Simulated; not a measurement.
A working input for MnS (Fm-3m, 4 atoms in the cell) (DFT, PBEsol, plane waves, PAW files made with PBE):

Input:
```yaml
# MnS
crystal:
  lattice:
    - [5.311350, 2.655675, 2.655675]
    - [2.655675, 5.311350, 2.655675]
    - [2.655675, 2.655675, 5.311350]
  atoms:
    - { symbol: Mn, position: [0.000000, 0.000000, 0.000000], spin: 5.0 }
    - { symbol: Mn, position: [0.500000, 0.500000, 0.500000], spin: -5.0 }
    - { symbol: S, position: [0.250000, 0.250000, 0.250000] }
    - { symbol: S, position: [0.750000, 0.750000, 0.750000] }
kpoints:
  mp_grid: { grid: [5, 5, 5] }
hamiltonian:
  xc: pbesol
  pseudopotentials: { paw: { folder: ./paw }, kind: paw }
magnetization:
  spin_polarized: true
scf:
  occupations: { method: gaussian, width: 0.05 }
output:
  forces: true
  eigenvalues: true
  stress: true
```

The run converged in 10 iterations: free energy E − TS (on the zero of these files) -9508.8027 eV; top of the valence band (on the code's own zero) 8.77 eV; gap on the k-point mesh 1.07 eV; pressure -10.10 GPa; size of the cell's spin moment 0.00 μB. Each of these slips is then made, one at a time:

(1)
```diff
-  occupations: { method: gaussian, width: 0.05 }
```

(2)
```diff
+total_charge: 1.0
```

Problem. Predict the outcome of each change.

Solution. 
(1) No occupation method given. The program stopped before any SCF iteration.
```
Error: YAML parse error: `scf.occupations.method` is required: fixed only where the cell keeps a band gap throughout the run, explicit beside scf.occupations.values (under evaluate: without them), else a smearing such as fermi_dirac (scf.occupations.width is optional; its entry in the input reference gives the default)
```

(2) An unintended net charge. The run converged in 11 iterations without an error; against the sound input the pressure goes from -10.10 to -9.79 GPa and no clean gap remains on the mesh (levels overlap or are partly filled), against 1.07 eV before.

The starting cell has typed, rounded lattice constants, without a prior relaxation at this level. Its lattice was rescaled by a random factor within 2.5 % of one. The magnetic order is the one reached from the typed start; others were not searched systematically. In the base run, with a pressure of about -10 GPa the cell is away from its equilibrium volume at this level. The program's pressure includes its estimate of the finite-basis (Pulay) stress.

Left out of this page: 4 runs of the series outside the window shown, repeating another row's setting, or not comparable.
